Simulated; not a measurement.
A structure of (Ru,W) alloy cell RuW (hexagonal close-packed start) off equilibrium:

```
CELL_PARAMETERS angstrom
     -0.35769    -5.13185    -4.49606
      0.43468     5.07532    -4.42216
      5.34870     0.45519     4.41055
ATOMIC_POSITIONS crystal
  Ru 0.52549 0.40672 0.17487
  W  0.15009 0.53286 0.93303
  Ru 0.65354 0.03177 0.92907
  W  0.27877 0.15570 0.68558
  W  0.40527 0.77888 0.43418
  Ru 0.90852 0.27784 0.44323
  Ru 0.03111 0.90175 0.19091
  Ru 0.77251 0.65522 0.68295
  W  0.59549 0.21901 0.56110
  Ru 0.22200 0.34796 0.31529
  W  0.72203 0.84570 0.31513
  Ru 0.34983 0.96766 0.06954
  W  0.46978 0.59564 0.81614
  W  0.97528 0.09348 0.82036
  Ru 0.09671 0.72122 0.56178
  W  0.84361 0.46859 0.06686
```

These are r2SCAN (plane waves to 500 eV, PAW) values and carry that method's errors. Spin–orbit coupling is left out; the runs are not spin-polarised. Its k-point mesh 6×6×6, Fermi–Dirac width 0.05 eV.

What forces act on the atoms (eV/Å, in the order given), and what is the pressure?


```tsv
atom	Fx	Fy	Fz
Ru1	-0.826	0.410	-1.033
W2	0.169	0.326	-0.066
Ru3	-1.162	0.284	-0.471
W4	0.088	-0.209	-0.258
W5	-0.312	-0.061	-0.330
Ru6	0.538	-0.312	1.132
Ru7	0.924	-0.453	0.986
Ru8	0.136	0.363	0.561
W9	-0.194	0.293	0.164
Ru10	0.243	0.193	-0.641
W11	0.005	0.136	0.076
Ru12	0.866	-0.043	0.634
W13	0.653	-0.018	0.362
W14	-0.204	-0.385	-0.102
Ru15	-0.824	-0.258	-1.301
W16	-0.098	-0.266	0.287
```

Pressure: -5.80 GPa.
